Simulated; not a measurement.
## Band gap of GeS (model structure, from the litharge type, P4/nmm, No. 129) at several levels of theory

No measured value is used here.

```csv
level (code),value (eV)
LDA,0.27 (indirect)
PBE+SOC,0.33 (indirect)
PBEsol+SOC,0.26 (indirect)
HSE06,0.64 (indirect)
```

Computed values are for a static lattice. Spin–orbit coupling is included only where a level's name says +SOC; with heavier elements it mostly lowers gaps and can invert bands.  LDA, PBE+SOC, PBEsol+SOC: the gap is read on the k mesh or supercell of the run alone and can be too large. HSE06: the gap is read on a coarser mesh (6×6×6, against 12×12×14 for the other levels) and can be too large as well. Values are at the PBE-D3(BJ) cell. Cutoffs and k meshes differ between the levels. The program's density-functional and Hartree–Fock values are scalar-relativistic unless marked +SOC, with PAW data made under PBE.

A model structure was made by putting elements into a prototype or built by hand; it is no filed structure, need not be a known phase, and can be a saddle point held by its symmetry.

The program is a first-principles code.
